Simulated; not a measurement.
## A computed series for RuBr3: response to strain

Consider RuBr3 (space group P6_3/mcm, No. 193; a = 6.530 Å, c = 5.800 Å; made of chains, with the Ru atoms evenly spaced along them by symmetry, as in the high-temperature phase; at room temperature they pair up, which these cells don't allow). Axes: x lies along a and z along c of the hexagonal cell.

Strains are applied to the cell and any free atomic positions relax; under biaxial strain the out-of-plane vector relaxes too.

Calculations: unnamed code, PBEsol, PAW, cutoff 420 eV, without spin-orbit coupling.

Notes on the quantities. energy relative to the base: free energy F; pressure: mean of the normal stresses, compression positive.

| change | energy relative to the base | pressure | shortest interatomic distance |
|---|---|---|---|
| base | 0 meV/atom | 0.0 GPa | 4.678 bohr |
| biaxial strain −1.44 %, plane normal [001], relaxed out of plane | +0.6 meV/atom | 0.2 GPa | 4.677 bohr |
| biaxial strain +3.49 %, plane normal [001], relaxed out of plane | +2.3 meV/atom | -0.2 GPa | 4.679 bohr |
| isotropic strain +4.57 % | +18 meV/atom | -1.2 GPa | 4.698 bohr |
| uniaxial strain ε_zz = −1.98 % | +2.8 meV/atom | 0.6 GPa | 4.671 bohr |

Without a gap, meshes like the base's 8×8×8 leave anisotropic stresses uncertain by several tenths of a GPa, and small strain energies with them. No phonon test of stability was made. No Hubbard U is applied, and correlation can decide whether such a compound is a metal. The final runs are not spin-polarised. No dispersion term is included in the PBEsol runs.
